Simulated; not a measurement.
InP (zinc blende type) under epitaxial strain on (001)

In-plane vectors held, the normal and the atoms relaxed at PBE; strains carry about 0.1 % of mesh error. Materials are held in the type named, stable or not.

Values marked by level come from PBE (plane waves to 420 eV, PAW); r2SCAN (plane waves to 500 eV, PAW); PBE with spin-orbit coupling (plane waves to 420 eV, PAW); HSE06 (plane waves to 420 eV, PAW); HSE06 with spin-orbit coupling (plane waves to 420 eV, PAW). Geometries and values that name no level are of the first. Values not marked SOC have no spin–orbit coupling; PBE gaps are too small against experiment. HSE06 ran on meshes of its own (5×5×3, 4×4×3, 5×5×4); its edges and gaps are taken over the mesh and over extra points off it, mostly where PBE has its edges.

```tsv
in-plane lattice of	strain a1 (%)	strain a2 (%)	strain along the normal (%)	PBE gap (eV)	HSE06 gap (eV)	HSE06+SOC gap (eV)
GaP -2 %	-9.44	-9.44	+9.52	0.37	1.14	1.11
GaP -1 %	-8.51	-8.51	+8.61	0.41	1.18	1.17
GaP +1 %	-6.66	-6.66	(withheld)	0.46	1.24	1.22
GaAs -3 %	-6.44	-6.44	+6.56	0.47	1.24	1.23
GaAs -1 %	-4.51	-4.51	(withheld)	0.49	1.26	1.24
AlAs	-3.85	-3.85	+3.97	0.49	1.26	–
GaAs	-3.55	-3.55	+3.66	0.49	1.25	1.24
Ge	-3.23	-3.23	+3.33	0.49	1.25	1.23
InP -2 %	-1.97	-1.97	+2.05	0.48	1.24	1.22
InAs -3 %	+0.78	+0.78	-0.86	0.36	1.09	–
InP +1 %	+1.03	+1.03	-1.11	0.33	1.06	1.05
InAs	+3.90	+3.90	-4.23	0.02	0.72	–
AlSb	+4.51	+4.51	-4.90	0.00	–	–
InAs +3 %	+7.01	+7.01	-7.77	0.00	0.37	–
```

Problem. Fill in the missing entries.

Solution. 
- GaP +1 %, strain along the normal (%): +6.78
- GaAs -1 %, strain along the normal (%): +4.63
